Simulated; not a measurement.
Al vacancy in metastable zinc-blende AlN: one set of geometries, relaxed with PBE, evaluated (PAW, plane waves to 420 eV, 500 eV under r2SCAN) with PBE, r2SCAN.

Details: 64-site cell; 2×2×2 shifted k-points; start: the Al site; charged states image-corrected; finite-size errors of tenths of an eV; flagged in the runs: a doubtful potential alignment.

| quantity | PBE | r2SCAN |
|---|---|---|
| host gap (eV) | 3.31 | … |
| ε(+1/0) above the VBM (eV) | 0.19 | … |
| largest moment on one atom at charge +1 (μB) | 0.53 | … |
| neutral formation energy against fcc Al (eV) | 8.95 | … |
| largest moment on one atom at charge 0 (μB) | 0.44 | … |

**Question.** Given the lower rungs, what does r2SCAN give?

**Answer.** 
- host gap (eV), r2SCAN: 3.92
- ε(+1/0) above the VBM (eV), r2SCAN: 0.61
- largest moment on one atom at charge +1 (μB), r2SCAN: 0.58
- neutral formation energy against fcc Al (eV), r2SCAN: 9.28
- largest moment on one atom at charge 0 (μB), r2SCAN: 0.48

The program is a quantum-chemistry and plane-wave code.
